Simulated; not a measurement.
wurtzite CdS, (0001) cell, strained to CdS -2.0% (held in plane at the lattice of CdS strained by -2 %): strain -2.00 and -2.00 % in plane, +1.77 % along the normal after relaxing.

```xyz
4
Lattice="4.1124 0.0000 0.0000 -2.0562 3.5614 0.0000 0.0000 0.0000 6.9500" Properties=species:S:1:pos:R:3 pbc="T T T"
Cd     0.0000     2.3743     0.0280
S      0.0000     2.3743     2.5852
Cd     2.0562     1.1871     3.5030
S      2.0562     1.1871     6.0601
```

Methods: PBE (plane waves to 420 eV, PAW); r2SCAN (plane waves to 500 eV, PAW); PBE with spin-orbit coupling (plane waves to 420 eV, PAW); HSE06 (plane waves to 420 eV, PAW); HSE06 with spin-orbit coupling (plane waves to 420 eV, PAW). Geometries and values that name no level are of the first. Values not marked SOC have no spin–orbit coupling; PBE gaps are too small against experiment. Its k-point mesh 9×9×5, Fermi–Dirac width 0.01 eV. HSE06 ran on meshes of its own (6×6×3); its edges and gaps are taken over the mesh and over extra points off it, mostly where PBE has its edges.

All levels ran on one geometry.

| level | mesh | gap (eV) | valence edge over the mean potential (eV) | conduction edge (eV) |
|---|---|---|---|---|
| PBE | 9×9×5 | 1.08 | 1.13 | 2.21 |
| r2SCAN | 9×9×5 | 1.53 | 0.86 | 2.39 |
| HSE06 | 6×6×3 | ? | ? | ? |
| PBE+SOC | 9×9×5 | 1.06 | 1.14 | 2.21 |
| HSE06+SOC | 6×6×3 | ? | ? | ? |

Q: Some entries are withheld; supply them.

A: 
- HSE06, gap (eV): 2.09
- HSE06, valence edge over the mean potential (eV): 0.48
- HSE06, conduction edge (eV): 2.57
- HSE06+SOC, gap (eV): 2.07
- HSE06+SOC, valence edge over the mean potential (eV): 0.51
- HSE06+SOC, conduction edge (eV): 2.57
